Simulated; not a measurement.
**Zr2Si under load (space group I4/mcm): band-structure transport figures**

Given:

```yaml
crystal:
  lattice:
    - [-3.29504, 3.29504, 2.64400]
    - [3.29504, -3.29504, 2.64400]
    - [3.29504, 3.29504, -2.64400]
  atoms:
    - { symbol: Zr, position: [0.15783, 0.65783, 0.81567] }
    - { symbol: Zr, position: [0.84217, 0.34217, 0.18433] }
    - { symbol: Zr, position: [0.65783, 0.84217, 0.50000] }
    - { symbol: Zr, position: [0.34217, 0.15783, 0.50000] }
    - { symbol: Si, position: [0.75000, 0.75000, 0.00000] }
    - { symbol: Si, position: [0.25000, 0.25000, 0.00000] }
```

The numbers are results of PBEsol, rigid bands (plane waves, PAW, scalar-relativistic), not measurements. Condition of this run: hydrostatic pressure -2 GPa (the target of the relaxation). Geometry: cell and atoms relaxed with PBEsol, then loaded as said.

| Property | Result |
|---|---|
| density of states at the Fermi level | 2.93 states/(eV·cell), both spins |
| bare Sommerfeld coefficient | 1.15 mJ/(mol of atoms·K²) |
| Drude plasma energy | 2.8 (x), 2.8 (y), 4.6 (z) eV |
| root-mean-square Fermi velocity | 4.3e5 m/s |
| resistivity times τ | 61 (x), 61 (y), 23 (z) ×10⁻²² Ω·m·s |

A metal at this level (no band gap); rigid bands, thermally averaged at 300 K, both spins. Spin-orbit coupling is left out. τ is one relaxation time for all states.

Formula and space group known from diffraction (Crystallography Open Database), not checked to be the room-temperature form: Zr2Si under load (space group I4/mcm).
